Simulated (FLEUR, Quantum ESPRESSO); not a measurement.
**One structure in several programs: Ho (P6_3/mmc, 2 atoms in the cell)**

Self-consistent single point.

```yaml
crystal:
  lattice:
    - [1.79000, -3.10037, 0.00000]
    - [1.79000, 3.10037, 0.00000]
    - [0.00000, 0.00000, 5.62000]
  atoms:
    - { symbol: Ho, position: [0.33333, 0.66667, 0.25000], spin: 4.0 }
    - { symbol: Ho, position: [0.66667, 0.33333, 0.75000], spin: 4.0 }
```
(The spins are starting values, not results. FLEUR started from 3.0 μB per atom.)

Shared settings, as Quantum ESPRESSO writes them: occupations = smearing; smearing = gauss; degauss = 0.0147 Ry; nspin = 2; K_POINTS = automatic 5 5 3 0 0 0. Potentials and cutoffs stand in the table.

```csv
code,model,size of the net moment (μB/atom),cutoff
Quantum ESPRESSO,"PBE, SSSP 1.1.2 efficiency (PBE) pseudopotentials",3.23,50 Ry
FLEUR,"PBE, all-electron FLAPW (FLEUR), scalar-relativistic valence",3.24,Kmax 3.8 1/bohr
```

On Quantum ESPRESSO's run: spin-orbit coupling is off. The magnetic order is the one reached from the typed start; others were not searched systematically. With U or open f shells several self-consistent states can exist. The f electrons are in the valence without U or exact exchange, which can misplace them near the Fermi level. Spin-orbit terms, which matter for f shells, are left out, so the moments in both programs are spin moments only, without holmium's large orbital part. Both runs are ferromagnetic, whereas real holmium orders in a spiral on cooling.

The spread over the programs that give each value: size of the net moment within 0.02 μB/atom.

FLEUR treats all electrons, but the usual bases taken here (sphere radii, linearisation, local orbitals, empty states) were not tested for convergence, so the values are no reference for the others.

On the base mesh (7 7 4 0 0 0) the same programs gave: Quantum ESPRESSO pressure 0.57 GPa; net moment per two-atom cell 6.73 μB in Quantum ESPRESSO (6.45 μB on the 5 5 3 mesh) and 6.78 μB in FLEUR (6.49 μB). The moments in the table are thus not converged with the k-mesh, which shifts them by far more than the programs differ.

The starting cell has typed, rounded lattice constants, without a prior relaxation at this level.

Left out of this page: unnamed code (with a known weakness of the program).
